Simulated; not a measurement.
Base system: Li in the bcc (W type) structure (space group Im-3m, No. 229; relaxed with 0.1 eV smearing).

```xyz
1
Lattice="-1.7176 1.7176 1.7176 1.7176 -1.7176 1.7176 1.7176 1.7176 -1.7176" Properties=species:S:1:pos:R:3 pbc="T T T"
Li     0.0000     0.0000     0.0000
```

Cartesian axes are those of the cell as printed.

Method: PBE (plane waves to 420 eV, PAW, no spin-orbit coupling).

Before the change:

```
Item                            Result
-----------------------------  -------
Shortest interatomic distance  2.975 Å
```

The change: tensor shear ε_xy = +0.86 % (engineering shear γ = 0.0172); the atoms relax in the strained cell.

Task: How does this affect the stress?

Result: The stress (xx, yy, zz, yz, xz, xy; compression positive) amounts to (0.0, 0.0, 0.0, 0.0, 0.0, -0.2) GPa.

Task: How does this affect the shortest interatomic distance?

Result: The shortest interatomic distance shrinks by 0.017 Å, from 2.975 Å to 2.958 Å.

Task: What happens to the energy relative to the base?

Result: The energy hardly moves.

Whether these cells are dynamically stable was not tested.

The program is a quantum-chemistry and plane-wave code.
